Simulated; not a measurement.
Starting structure for a constructed model of the (111) surface of fcc Cu, a layer of Pt in place of the second plane (bottom of the slab: a bare face, its two planes held).

```yaml
crystal:
  lattice:
    - [2.56680, 0.00000, 0.00000]
    - [-1.28340, 2.22291, 0.00000]
    - [0.00000, 0.00000, 27.00000]
  atoms:
    - { symbol: Cu, position: [0.33333, 0.66667, 0.30506] }
    - { symbol: Cu, position: [0.66667, 0.33333, 0.38268] }
    - { symbol: Cu, position: [0.00000, 0.00000, 0.46030] }
    - { symbol: Cu, position: [0.33333, 0.66667, 0.53792] }
    - { symbol: Pt, position: [0.66667, 0.33333, 0.61643] }
    - { symbol: Cu, position: [0.00000, 0.00000, 0.69494] }
```

Computed with PBE (plane waves to 420 eV, PAW).

Model: 6-atom slab, 10.5 Å thick at the start with caps and adatoms (thin: gaps and levels are the slab's own), 17x17x1 mesh, Fermi-Dirac 0.1 eV, dipole correction, 2 atoms held, the rest relaxed; symmetry of the start imposed; no spin, no spin-orbit, no U. Held atoms (counted from 1): 1, 2.

Problem. Which atoms move most when this structure relaxes, how far, and what energy is gained?

Solution. the energy falls by 0.15 eV. In PBE it lies 0.04 eV a 1x1 cell over the lowest computed structure of the same composition (a layer of Pt in place of the third plane). Moves over a fifth of the largest (Å, atoms counted from 1):

```tsv
atom	Δx	Δy	Δz
Cu6	0.00	0.00	0.30
Pt5	0.00	0.00	0.13
```

Path of the relaxation:

```json
[
 {"step": "1", "E − E_final (eV)": "0.152", "largest force component (eV/Å)": "1.100"},
 {"step": "2", "E − E_final (eV)": "0.013", "largest force component (eV/Å)": "0.259"},
 {"step": "3", "E − E_final (eV)": "0.000", "largest force component (eV/Å)": "0.031"},
 {"step": "4", "E − E_final (eV)": "0.000", "largest force component (eV/Å)": "0.009"}
]
```
